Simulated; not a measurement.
The structure below was relaxed with plane-wave PAW DFT at the PBE-D3(BJ) level (unnamed code 420 eV), spin-orbit coupling left out, earlier PAW set.

```xyz
5
Lattice="4.1299 0.0000 0.0000 -2.0649 3.5766 0.0000 0.0000 0.0000 9.8223" Properties=species:S:1:pos:R:3 pbc="T T T"
Se     2.0649     1.1922     1.4080
Bi     0.0000     2.3844     2.9842
Se     0.0000     0.0000     4.9112
Bi     2.0649     1.1922     6.8381
Se     0.0000     2.3844     8.4143
```

Find the space group and the Wyckoff positions.

Space group P-3m1 (No. 164); a = 4.1299 Å, b = 4.1299 Å, c = 9.8223 Å, α = 90.00°, β = 90.00°, γ = 120.00°

```
atom  site  symmetry       x       y       z
----  ----  --------  ------  ------  ------
Se      2d       3m.  0.6667  0.3333  0.1433
Bi      2d       3m.  0.3333  0.6667  0.3038
Se      1b      -3m.  0.0000  0.0000  0.5000
```

Describe the coordination.

The crystal has 5 atoms in its conventional cell. Conventional cell: a = 4.130 Å, b = 4.130 Å, c = 9.822 Å, α = 90.00°, β = 90.00°, γ = 120.00°. Se1 sees 3 Bi at 2.858 Å (trigonal pyramidal). Bi is coordinated by 3 Se at 2.858 Å and 3 Se at 3.066 Å (octahedral). Se2 has 6 Bi at 3.066 Å (octahedral). (Neighbours: up to the widest gap in distance over summed covalent radii, below 1.35, at either atom; cation-cation and far metal-metal contacts left out.)

Spin-orbit coupling, missing from the scalar runs, can matter with Bi. Stability against distortions was not tested. The cell was made from Bi2Se3 in the Bi2Te3 type structure (space group R-3m, No. 166) by this change: the layers are restacked (one layer a cell, next layer not shifted, start P-3m1; a/√3 is a third of the long diagonal of a hexagonal layer's cell, and shifts in brackets are in units of the in-plane vectors) and relaxed.
